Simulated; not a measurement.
## Several settings converged on PbTiO₃ (P4mm, 5 atoms in the cell)

```yaml
crystal:
  lattice:
    - [3.88830, 0.00000, 0.00000]
    - [0.00000, 3.88830, 0.00000]
    - [0.00000, 0.00000, 4.13755]
  atoms:
    - { symbol: Ti, position: [0.50000, 0.50000, 0.53800] }
    - { symbol: Pb, position: [0.00000, 0.00000, 0.00000] }
    - { symbol: O, position: [0.50000, 0.50000, 0.11200] }
    - { symbol: O, position: [0.00000, 0.50000, 0.61200] }
    - { symbol: O, position: [0.50000, 0.00000, 0.61200] }
```

Base method: PBE (plane waves, PAW).

Base settings: basis.ecutwfc = 420 eV; kpoints.mp_grid.grid = 6 6 6; hamiltonian.xc = pbe; hamiltonian.pseudopotentials = {kind: paw} (the program's default PAW files); scf.occupations.method = fermi_dirac; scf.occupations.width = 0.02 eV.

The count of work is k-points × plane waves × bands × iterations; it is no time. Core times come from one kind of shared machine, to one figure; runs under 30 s give none.

**Zone-centre phonons against the mesh**

In this ladder: scf.occupations.method = fixed; scf.occupations.width = default; phonons.method = dfpt; phonons.dielectric = true; phonons.rigid_motions = translations.

Frequencies are those of the unrelaxed cell, without the LO-TO term of polar crystals.

Only quantities that move along the ladder and can be compared are tabulated.

| kpoints.mp_grid.grid | highest zone-centre frequency (cm⁻¹) | lowest optical frequency (cm⁻¹) | core time / last (rough) |
|---|---|---|---|
| 3 3 2 | 678.0 | -54.6 | 0.02 |
| 4 4 3 | 674.9 | 90.6 | 0.03 |
| 5 5 5 | 674.5 | 94.6 | 0.06 |
| 8 8 8 | 674.5 | 94.7 | 0.2 |
| 10 10 10 | 674.5 | 94.7 | 1 |

Coarsest kpoints.mp_grid.grid that holds the lowest optical frequency within 10 cm⁻¹ of the last step, with all finer ones: 4 4 3, at about 0.03 of the last step's time; the step before is off by 150 cm⁻¹.

Coarsest kpoints.mp_grid.grid that holds the highest zone-centre frequency within 2 cm⁻¹ of the last step, with all finer ones: 4 4 3, at about 0.03 of the last step's time; the step before is off by 3.5 cm⁻¹.

**The size of the supercell around a displaced atom**

On PbTiO3 (P4mm, 10 atoms in the cell), and larger cells.

Steps: 2 x 1 x 1 supercell, one O atom moved by 0.02 angstrom along z; 2 x 2 x 1 supercell, one O atom moved by 0.02 angstrom along z; and so on, with the mesh thinned in proportion.

Only quantities that move along the ladder and can be compared are tabulated.

```csv
atoms,largest change of a force by the displacement (eV/Å),count of work / last
10,0.1047,0.25
20,0.1044,0.50
40,0.1099,1.0
```

Smallest size that holds the largest change of a force by the displacement within 0.002 eV/Å: not settled: the last two steps still differ by 0.0055 eV/Å, over half the tolerance, so the ladder does not show it.

On the base run: the starting cell has typed, rounded lattice constants, without a prior relaxation at this level. Its lattice was rescaled by up to half a per cent. In the base run, with a pressure of about 7 GPa the cell is away from its equilibrium volume at this level.

Left out of this page: 1 run of the series stopped by limits of time or memory.

Keys are those of the program.
